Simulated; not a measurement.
We look at the energy of one form of Nb over another. The value is E(A) − E(B), in meV per atom.

A: Nb (P6/mmm), 3 atoms in the cell; this is a structure built by hand that this text hasn't matched to a measured one; spin state with PBE: run without spin, k-point mesh 20×18×18 on the run's own vectors.
```
Nb
1.0
    0.00000     0.00000     2.68050
    4.88998     0.00000     0.00000
   -2.44499     4.23485     0.00000
Nb
3
Cartesian
  0.00000   0.00000   0.00000
  2.44499   1.41162   1.34025
  0.00000   2.82323   1.34025
```

B: Nb (bcc, Im-3m), 1 atom in the cell; spin state with PBE: run without spin, k-point mesh 26×26×26 on the run's own vectors.
```xyz
1
Lattice="-1.6558 1.6558 1.6558 1.6558 -1.6558 1.6558 1.6558 1.6558 -1.6558" Properties=species:S:1:pos:R:3 pbc="T T T"
Nb     0.0000     0.0000     0.0000
```

All numbers come from an electronic-structure code, plane waves with PAW, its PAW set soft_1, cutoff 420 eV. The structures are at rest with PBE. Neutral cells; Fermi-Dirac smearing of at most 0.10 eV in the solids, energies taken to zero width. A dispersion term (D3(BJ), or D4 for r2SCAN) was computed beside these levels and is taken off wherever the name lacks it. No zero-point or thermal terms. No phonons were computed, so the higher form may be unstable once its symmetry is let go.

Estimate the value that PBE returns for this input.

199 meV/atom for A less B, so Nb (bcc, Im-3m) (B) lies lower.
